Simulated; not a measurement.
Worked example: self-consistent single point of a (001) slab of Sb (cut from a parent of space group no. 166; 6 atoms in the cell) in the unnamed code.

Computed with PBEsol, PAW files made with PBE (plane waves; the unnamed code).

```xyz
6
Lattice="4.3316 0.0000 0.0000 -2.1658 3.7512 0.0000 0.0000 0.0000 23.8124" Properties=species:S:1:pos:R:3 pbc="T T T"
Sb     0.0000     0.0000     7.0000
Sb     2.1658     1.2504    16.8124
Sb     2.1658     1.2504    10.7755
Sb     0.0000     2.5008     9.2615
Sb     0.0000     2.5008    14.5509
Sb     0.0000     0.0000    13.0370
```

Reference input (self-consistent single point, DFT, PBEsol, plane waves, PAW files made with PBE): basis.ecutwfc = 420 eV; kpoints.mp_grid.grid = 8 8 1; hamiltonian.xc = pbesol; hamiltonian.pseudopotentials = {kind: paw} (the program's default PAW files); scf.occupations.method = fermi_dirac; scf.occupations.width = 0.1 eV. This run's input differs from it in these lines:

Unnamed-code input:
```diff
@@ -13,3 +13,3 @@
 basis:
-  ecutwfc: 420.0 eV
+  ecutwfc: 210.0 eV
 kpoints:
```

Output, abridged:

```
SCF iter   1: F=—  HF=-38431.470184 eV  |F-HF|=—  |Δ(HF+E_count)|=         —  Δρ=2.03e-2  dr2=1.24e0  ethr=1.34e-3  ⟨swp⟩=1.0  Hψ=2832  notcnv=0
all-band conjugate gradients solve this SCF's bands
preconditioner: auto → LDOS
SCF iter   2: F=—  HF=-38430.850014 eV  |F-HF|=—  |Δ(HF+E_count)|=   6.20e-1  Δρ=1.10e-2  dr2=4.42e-1  ethr=1.34e-3  ⟨swp⟩=3.3  Hψ=1144  notcnv=0
   [... lines left out ...]
SCF iter   5: F=—  HF=-38430.572267 eV  |F-HF|=—  |Δ(HF+E_count)|=   1.35e-5  Δρ=8.14e-5  dr2=4.28e-5  ethr=1.10e-6  ⟨swp⟩=2.0  Hψ=684  notcnv=0
SCF iter   6: F=—  HF=-38430.572280 eV  |F-HF|=—  |Δ(HF+E_count)|=   1.28e-5  Δρ=1.94e-5  dr2=4.37e-6  ethr=4.76e-8  ⟨swp⟩=2.0  Hψ=1016  notcnv=0
SCF iter   7: F=—  HF=-38430.572287 eV  |F-HF|=—  |Δ(HF+E_count)|=   6.66e-6  Δρ=4.81e-6  dr2=2.73e-7  ethr=4.85e-9  ⟨swp⟩=2.1  Hψ=942  notcnv=0
SCF iter   8: F=-38430.572287 eV  HF=-38430.572287 eV  |F-HF|=2.99e-9  |Δ(HF+E_count)|=   3.09e-7  Δρ=1.23e-6  dr2=1.52e-8  ethr=1.11e-10  ⟨swp⟩=8.1  Hψ=2215  notcnv=0
SCF 1 converged in 8 iterations: F = -38430.572287 eV  dr2 = 1.52e-8
Free energy (F): -38430.572287 eV
Internal energy: -38430.382812 eV  (E = F + TS)
E sigma→0 (E₀):  -38430.477550 eV
Entropy (-TS):   -0.189475 eV (-31.579 meV/atom)
Fermi energy:    2.115429 eV
--- Forces (eV/Å), atoms counted from 1 ---
  atom   1  Sb     0.00000000     0.00000000     0.87724042
  atom   2  Sb    -0.00000000     0.00000000    -0.87724042
  atom   3  Sb     0.00000000    -0.00000000     0.92108215
  atom   4  Sb    -0.00000000     0.00000000    -1.31823372
  atom   5  Sb     0.00000000    -0.00000000     1.31823372
  atom   6  Sb    -0.00000000     0.00000000    -0.92108215
--- Stress (GPa, compression-positive) ---
       -2.377357       0.000000      -0.000000
        0.000000      -2.377357       0.000000
       -0.000000       0.000000      -1.554676
  P = ⅓ Tr σ = -2.1031 GPa (-21.031 kbar)
  The stress holds the Pulay correction. Without it, at fixed plane waves, as pw.x and ABINIT print it: P = -40.7117 GPa
```

The run converged in 8 iterations. Against the reference run the free energy goes up by 2.54 eV/atom and the largest force goes from 1.549 to 1.318 eV/Å.

The starting cell has typed, rounded lattice constants, without a prior relaxation at this level. The slab is cut from that crystal, and its faces are unrelaxed. The cut runs through the bilayers, not between them, so each outermost atom has lost its three short bonds; this is not the natural cleavage face of Sb. Its lattice was rescaled by up to half a per cent. Spin-orbit coupling is off. Forces in this geometry exceed 1 eV/Å. The cutoff lies below the one recommended for these files.
